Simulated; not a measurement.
# MoS2: response to strain

Consider MoS2 in the 2H-MoS2 type structure (space group P6_3/mmc, No. 194; a = 3.1494 Å, c = 12.0903 Å; layered, stacked along the Cartesian z axis). Axes: x lies along a and z along c of the hexagonal cell.

Strains are applied to the cell and any free atomic positions relax; under biaxial strain the out-of-plane vector relaxes too.

All numbers come from PBE-D3(BJ), PAW, 420 eV (no spin-orbit coupling).

Candidates:
(a) biaxial strain −0.24 %, plane normal [001], relaxed out of plane
(b) biaxial strain −1.01 %, plane normal [001], relaxed out of plane
(c) biaxial strain +0.52 %, plane normal [001], relaxed out of plane

Notes on the quantities. in-plane stress: mean in-plane stress (compression positive).

Order them by in-plane stress, highest first.

(b) biaxial strain −1.01 %, plane normal [001], relaxed out of plane (+3.0 GPa), (a) biaxial strain −0.24 %, plane normal [001], relaxed out of plane (+0.7 GPa), (c) biaxial strain +0.52 %, plane normal [001], relaxed out of plane (-1.4 GPa)

Stability against distortions was not tested.
